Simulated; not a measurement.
**epsilon TaN: the defect V_Ta+V_N**

Computed with PBE, PAW (plane waves to 420 eV). Set-up: 72-site cell; 4×4×4 Γ-centred k-points; start: the Ta(1) site; N 2.05 Å away; no spin–orbit coupling; not converged in cell size; the relaxation kept the symmetry of the starting site; relaxed from one start, so a lower configuration may exist; flagged in the runs: a host that isn't quite at rest in this cell.

Neighbours after relaxation, in Å: of the emptied site: N 2.07, N 2.07, Ta 2.97, Ta 2.97, N 3.11, N 3.11, N 3.18; of the emptied site: Ta 2.19, Ta 2.19, Ta 2.19, Ta 2.19.

Formation energies E_f are those of the neutral cell. Chemical conditions: N-richest allowed (Δμ(N) = -0.67 eV, Δμ(Ta) = -1.66 eV, bounded by Ta3N5 (Cmcm); only phases computed here count, gases as isolated molecules at 0 K); Ta-richest allowed (Δμ(N) = -1.91 eV, Δμ(Ta) = -0.41 eV, bounded by Ta2N (P-31m); only phases computed here count, gases as isolated molecules at 0 K). Reference phases: N: N2 molecule in a box, Ta: bcc Ta.

The name describes the start; the neighbours show where the atoms ended.

```
charge         moment (μB)  point group  largest move off a lattice site (Å)  E_f, N-richest allowed (eV)  E_f, Ta-richest allowed (eV)
------  ------------------  -----------  -----------------------------------  ---------------------------  ----------------------------
0       not spin-polarised          C2v                                 0.08                         3.72                          3.72
```

Point groups are those of the whole cell at tolerances of 0.03 and 0.1 Å ("near" where only the looser one holds); none is given for unsettled states.

Flagged in the runs: a host that isn't quite at rest in this cell.

All states together cost very roughly 100 core-minutes.
